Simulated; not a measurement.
**Ga2O3, element substitutions**

Base system: Ga2O3 in the corundum structure (space group R-3c, No. 167; a = 4.9846 Å, c = 13.4416 Å (hexagonal axes)).

Each row replaces one element on all its sites; cell and atoms are relaxed.

Calculations: r2SCAN (PAW; 500 eV plane waves; without spin-orbit coupling).

```csv
variant,space group,volume per atom
base,R-3c (No. 167),9.64 Å³
O → F,___,___
O → C,R-3c (No. 167),___
Ga → Ag,R-3c (No. 167),___
```

Task: What belongs in the blanks?

Result: 
- O → F, space group: R-3m (No. 166)
- O → F, volume per atom: 14.36 Å³
- O → C, volume per atom: 11.19 Å³
- Ga → Ag, volume per atom: 12.38 Å³

Stability against distortions was not tested. As relaxed here, Ga2F3, Ga2C3 and Ag2O3 are hypothetical phases, not in the database extracts checked. No Hubbard U is applied, and correlation can decide whether such a compound is a metal. All final runs are without spin polarisation. An odd electron count without spin: Ga2F3. Ga2F3 left the corundum structure on relaxing: each Ga ends with only three close F neighbours. Ga2C3 changed shape markedly but kept its space group and six C neighbours around each Ga.
